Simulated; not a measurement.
## Ir: stress against strain

Ir (fcc, Fm-3m, 14.508 Å³/atom at rest) under an equal strain ε in the (111) plane with the normal axis free, as in a coherent film. PBE in a plane-wave DFT program (PAW, default set), 420 eV, 29×29×29 Γ-centred mesh, Fermi-Dirac smearing 0.10 eV; ions are relaxed within the symmetry of each cell. Stress is positive for a compressed cell.

Here s stands for strain and y for stress xx.

| strain (%) | stress xx (GPa) |
|---|---|
| -2.50 | ? |
| -1.25 | 10.49 |
| -0.83 | 6.78 |
| -0.42 | 3.34 |
| 0.00 | 0.00 |
| 0.42 | -3.16 |
| 0.83 | -6.08 |
| 1.25 | -8.91 |

### Question
Using a straight line, estimate the missing y at s = -2.50 from the other rows, showing the fit.

### Answer
Means: s 0, y 0.351. About the means, the sum of products is -37.654 and the sum of squares of s is 4.8556; the slope is their ratio. Least squares gives y = 0.351 - 7.7547·s. Residuals (row less fit): 0.446, -0.007, -0.268, -0.351, -0.254, 0.005, 0.432; standard error 0.359 (degrees of freedom: 5). The slope gives the biaxial elastic modulus of this plane = 775 ± 16 GPa. At the withheld row, y = 0.351 - 7.7547 × (-2.50) = 19.738 GPa. The calculation gives 22.74 GPa, 3.002 GPa above the prediction (9.5 % of the range of y in the table). The row lies outside the fitted rows, so this is an extrapolation. From the scatter of the fitted rows alone, a prediction at this place has a standard error of 0.560 GPa, so the miss is 5.4 times that.

One order more, fitted to all 13 runs of the series, follows each within 0.07, so the miss is the next term of a smooth law. In a metal these values are sensitive to mesh and smearing; energies are taken to zero smearing, stresses follow the free energy. Rows are the converged runs of the series near zero and its far end; series whose fitted rows scatter by over a few per cent of the range, as at a crossing or softening among them, aren't shown in this form. Most that stay on the fit to the last digits aren't either.
